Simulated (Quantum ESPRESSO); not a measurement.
**How far to go with the k-point mesh: C (R-3m, 2 atoms in the cell)**

```
CELL_PARAMETERS angstrom
      1.26743    -0.73175     2.06971
      0.00000     1.46350     2.06971
     -1.26743    -0.73175     2.06971
ATOMIC_POSITIONS crystal
  C  0.00805 0.00805 0.00805
  C  0.25000 0.25000 0.25000
```

Method: PBE, GBRV 1.5 ultrasoft (PBE) pseudopotentials (plane waves; Quantum ESPRESSO).

Base settings: ecutwfc = 40 Ry; ecutrho = 200 Ry; occupations = smearing; smearing = fd; degauss = 0.000734986 Ry; potentials = {C: c_pbe_v1.2.uspp.F.UPF}; K_POINTS = automatic 12 12 12 0 0 0; conv_thr = 1e-10 Ry.

The second cell is the first with its lattice scaled by 0.98.

Only quantities that move along the ladder and can be compared are tabulated.

The count of work is k-points × plane waves × bands × iterations; it is no time. 

The starting cell has typed, rounded lattice constants, without a prior relaxation at this level. Its lattice was rescaled by up to half a per cent. One atom was moved a little off its site on purpose. In the base run, with a pressure of about -4 GPa the cell is away from its equilibrium volume at this level. In the base run, forces exceed 1 eV/Å.

| K_POINTS | free energy less the last step's (meV/atom) | energy of the compressed cell less the first (meV/atom) | pressure (GPa) | largest difference of a force vector from the last step's (eV/Å) | count of work / last |
|---|---|---|---|---|---|
| automatic 3 3 3 0 0 0 | 289.83 | 32.23 | 0.84 | 0.266 | 0.0016 |
| automatic 4 4 4 0 0 0 | 66.57 | 23.36 | -3.11 | 0.081 | 0.0036 |
| automatic 5 5 5 0 0 0 | 17.18 | 21.30 | -3.93 | 0.026 | 0.0053 |
| automatic 6 6 6 0 0 0 | 4.79 | 20.99 | -4.13 | 0.008 | 0.0089 |
| automatic 7 7 7 0 0 0 | 1.34 | 20.87 | -4.18 | 0.003 | 0.012 |
| automatic 8 8 8 0 0 0 | 0.43 | 20.81 | -4.19 | 0.001 | 0.018 |
| automatic 9 9 9 0 0 0 | 0.12 | 20.82 | -4.20 | 0.000 | 0.023 |
| automatic 10 10 10 0 0 0 | 0.04 | 20.84 | -4.20 | 0.000 | 0.032 |
| automatic 11 11 11 0 0 0 | 0.02 | 20.80 | -4.20 | 0.000 | 0.040 |
| automatic 12 12 12 0 0 0 | 0.01 | 20.82 | -4.20 | 0.000 | 0.053 |
| automatic 14 14 14 0 0 0 | -0.01 | 20.83 | -4.20 | 0.000 | 0.080 |
| automatic 15 15 15 0 0 0 | 0.00 | 20.82 | -4.20 | 0.000 | 0.096 |
| automatic 17 17 17 0 0 0 | 0.01 | 20.80 | -4.20 | 0.000 | 0.14 |
| automatic 18 18 18 0 0 0 | 0.00 | 20.82 | -4.20 | 0.000 | 0.16 |
| automatic 20 20 20 0 0 0 | 0.00 | 20.82 | -4.20 | 0.000 | 0.22 |
| automatic 23 23 23 0 0 0 | 0.00 | 20.83 | -4.20 | 0.000 | 0.32 |
| automatic 25 25 25 0 0 0 | 0.00 | 20.82 | -4.20 | 0.000 | 0.41 |
| automatic 28 28 28 0 0 0 | 0.00 | 20.82 | -4.20 | 0.000 | 0.57 |
| automatic 31 31 31 0 0 0 | 0.00 | 20.82 | -4.20 | 0.000 | 0.76 |
| automatic 34 34 34 0 0 0 | 0.00 | 20.82 | -4.20 | 0.000 | 1.0 |

Coarsest K_POINTS that holds the forces within 0.005 eV/Å of the last step, with all finer ones: automatic 7 7 7 0 0 0, at 0.012 of the last step's count of work; the step before is off by 0.008 eV/Å.

Coarsest K_POINTS that holds the pressure within 0.2 GPa of the last step, with all finer ones: automatic 6 6 6 0 0 0, at 0.0089 of the last step's count of work; the step before is off by 0.27 GPa.

Coarsest K_POINTS that holds the energy of the compressed cell less the first within 0.2 meV/atom of the last step, with all finer ones: automatic 6 6 6 0 0 0, at 0.0089 of the last step's count of work; the step before is off by 0.49 meV/atom.

The energy difference between the two cells stays within 1 meV/atom of the last step's from automatic 5 5 5 0 0 0 on, the total only from automatic 8 8 8 0 0 0 on: much of the error is common to both cells and cancels.
